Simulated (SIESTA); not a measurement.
## Convergence study of the cutoff of the real-space grid for Ru (P-3m1, 2 atoms in the cell)

```
CELL_PARAMETERS angstrom
      1.35093    -2.33989     0.00000
      1.35093     2.33989     0.00000
      0.00000     0.00000     4.26716
ATOMIC_POSITIONS crystal
  Ru 0.33333 0.66667 0.26172
  Ru 0.66667 0.33333 0.75000
```

Method: SIESTA with GGA PBE, numerical atomic orbitals DZP, PseudoDojo PBE standard norm-conserving potentials (rewritten from UPF to PSML).

Base settings: XC.functional = GGA; XC.authors = PBE; potentials = PseudoDojo PBE standard; PAO.BasisSize = DZP; PAO.EnergyShift = 0.01 Ry; MeshCutoff = 350 Ry; kgrid.MonkhorstPack = 5 5 3; OccupationFunction = FD; ElectronicTemperature = 1160.45 K; MaxSCFIterations = 150.

The second cell is the first with its lattice scaled by 0.98.

The mesh stays at the base's, so the ladder's end is converged at best in this setting alone.

Only quantities that move along the ladder and can be compared are tabulated.

Core times come from one kind of shared machine, to one figure; runs under 30 s give none.

The starting cell has typed, rounded lattice constants, without a prior relaxation at this level. Its lattice was rescaled by up to half a per cent. One atom was moved a little off its site on purpose. Spin polarisation is off. Values carry the incompleteness of an atom-centred basis. In the base run, with a pressure of about 7 GPa the cell is away from its equilibrium volume at this level. Without a gap this mesh is coarse (it stands for a supercell whose shortest vector is 13 Å).

```tsv
MeshCutoff	free energy less the last step's (meV/atom)	energy of the compressed cell less the first (meV/atom)	pressure (GPa)	largest difference of a force vector from the last step's (eV/Å)	core time / last (rough)
122 Ry (129 Ry used)	-17.68	95.55	8.17	0.010	–
140 Ry (155 Ry used)	-9.95	93.60	7.23	0.006	–
193 Ry (197 Ry used)	-5.41	94.09	7.76	0.003	–
210 Ry (243 Ry used)	-2.05	90.93	6.82	0.011	–
280 Ry (291 Ry used)	-1.78	93.16	6.87	0.008	–
315 Ry (350 Ry used)	-0.64	92.99	7.16	0.018	–
350 Ry (379 Ry used)	-0.62	92.97	7.13	0.001	0.3
420 Ry (443 Ry used)	-0.59	93.09	7.20	0.010	–
473 Ry (517 Ry used)	-0.36	92.96	7.30	0.001	–
612 Ry (622 Ry used)	-0.25	93.07	7.23	0.008	0.4
840 Ry (971 Ry used)	0.00	93.00	7.26	0.000	1
```

Coarsest MeshCutoff that holds the forces within 0.005 eV/Å: not settled: the last two steps still differ by 0.008 eV/Å, over half the tolerance, so the ladder does not show it.

Coarsest MeshCutoff that holds the pressure within 0.2 GPa of the last step, with all finer ones: 315 Ry (350 Ry used); the step before is off by 0.40 GPa.

Coarsest MeshCutoff that holds the free energy within 5 meV/atom of the last step, with all finer ones: 210 Ry (243 Ry used); the step before is off by 5.4 meV/atom.

The energy difference between the two cells stays within 1 meV/atom of the last step's from 280 Ry on, the total only from 315 Ry on: much of the error is common to both cells and cancels.

Left out of this page: 2 runs of the series outside the window shown, repeating another row's setting, or not comparable.
